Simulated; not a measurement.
Base system: MoS₂ (space group R3m, No. 160; layered, stacked along the Cartesian z axis).

```
CELL_PARAMETERS angstrom
      1.57661     0.91026     5.99789
     -1.57661     0.91026     5.99789
      0.00000    -1.82051     5.99789
ATOMIC_POSITIONS crystal
  Mo 0.00002 0.00002 0.00002
  S  0.75353 0.75353 0.75353
  S  0.57975 0.57975 0.57975
```

Computed with Kohn–Sham DFT with the PBE-D3(BJ) functional, run with PAW and 420 eV plane waves, without spin-orbit coupling, earlier PAW set.

For the base:

- Gap between the host's bands: 0.77 eV

The change: electron doping at 5.0×10^21 cm⁻³ (0.258 per cell), with a uniform compensating background at fixed cell and a 300 K Fermi–Dirac width.

### Question
How does this affect the gap between the host's bands?

### Answer
The gap between the host's bands drops by 0.04 eV, from 0.77 eV to 0.73 eV.

### Question
What does the calculation give for the Fermi level from band edge after the change?

### Answer
The Fermi level relative to the doped band's edge (positive inside the band; to 0.05 eV) comes out as +0.40 eV.

Charged cell with a jellium background: band edges are those of the host's band count, energies are not comparable with the neutral cell, and many-body gap narrowing is missing. Whether these cells are dynamically stable was not tested.
